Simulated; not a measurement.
Input:

```yaml
crystal:
  lattice:
    - [4.15663, 0.00000, 0.00000]
    - [-2.07831, 3.59974, 0.00000]
    - [0.00000, 0.00000, 15.82394]
  atoms:
    - { symbol: I, position: [0.00000, 0.00000, 0.12873] }
    - { symbol: Hg, position: [0.33333, 0.66667, 0.25000] }
    - { symbol: I, position: [0.00000, 0.00000, 0.37127] }
    - { symbol: I, position: [0.00000, 0.00000, 0.62873] }
    - { symbol: Hg, position: [0.66667, 0.33333, 0.75000] }
    - { symbol: I, position: [0.00000, 0.00000, 0.87127] }
```

No spin polarisation.

Computed with PBE-D3(BJ) (plane waves to 420 eV, PAW, no SOC), earlier PAW set. k-mesh 9×9×2 (Γ-centred); smearing 0.05 eV (Fermi–Dirac).

Q: Predict the band gap and gap character.

A: 
- Band gap = 0.62 eV
- Gap character (in this cell's own zone, which can be folded) = indirect, K → M

Spin-orbit coupling, missing from the scalar runs, can matter with Hg and I. Whether these cells are dynamically stable was not tested. The cell was made from HgI2 in the 2H-MoS2 type structure (space group P6_3/mmc, No. 194; a hypothetical phase, not in the database extracts checked) by this change: the layers are restacked (two layers a cell, second turned by 180° and shifted by a/√3 one way, start P6_3/mmc; a/√3 is a third of the long diagonal of a hexagonal layer's cell, and shifts in brackets are in units of the in-plane vectors) and relaxed.

The program is an electronic-structure code.
